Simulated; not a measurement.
Base system: Sb$_{2}$Te$_{3}$ in the Bi2Te3 type structure (space group R-3m, No. 166; a = 4.2764 Å, c = 29.8258 Å (hexagonal axes)).

(Cell as relaxed with PBE-D3(BJ).)

Levels (PAW, earlier PAW set): PBE-D3(BJ) (420 eV, no spin-orbit coupling); r2SCAN+rVV10 (500 eV, spin-orbit coupling left out).

Each level relaxes its own structure.

```
base                 PBE-D3(BJ)  r2SCAN+rVV10
-------------------  ----------  ------------
volume per atom        31.49 Å³      32.82 Å³
lattice parameter a     4.276 Å       4.287 Å
```

Perturbation: the layers are restacked (one layer a cell, next layer shifted by a/√3 the opposite way to the base, so that the outer Te atoms of neighbouring layers sit directly atop each other instead of in hollows, start R-3m; a/√3 is a third of the long diagonal of a hexagonal layer's cell, and shifts in brackets are in units of the in-plane vectors) and relaxed.

| quantity | PBE-D3(BJ) | r2SCAN+rVV10 |
|---|---|---|
| layer repeat distance | 11.14 Å | … |
| c/a ratio | 7.900 | … |
| lattice parameter a | 4.231 Å | … |
| energy relative to the base (σ→0) (to 0.01 eV only: unlike meshes or grids) | +0.04 eV/atom | … |

**Question.** Predict the r2SCAN+rVV10 column.

**Answer.** 
- layer repeat distance, r2SCAN+rVV10: 11.34 Å
- c/a ratio, r2SCAN+rVV10: 7.989
- lattice parameter a, r2SCAN+rVV10: 4.259 Å
- energy relative to the base (σ→0) (to 0.01 eV only: unlike meshes or grids), r2SCAN+rVV10: +0.03 eV/atom

PBE-D3(BJ)'s layer repeat distance lies 0.20 Å below r2SCAN+rVV10's; PBE-D3(BJ)'s c/a ratio lies 0.089 below r2SCAN+rVV10's; PBE-D3(BJ)'s lattice parameter a lies 0.0272 Å below r2SCAN+rVV10's (0.6 %). Both levels put the restacked cell above the base in energy; the difference between their energies is too close to the 0.01 eV resolution to be read finely. Neither level is exact; r2SCAN+rVV10 is the comparison here, not a measurement.

Whether these cells are dynamically stable was not tested.
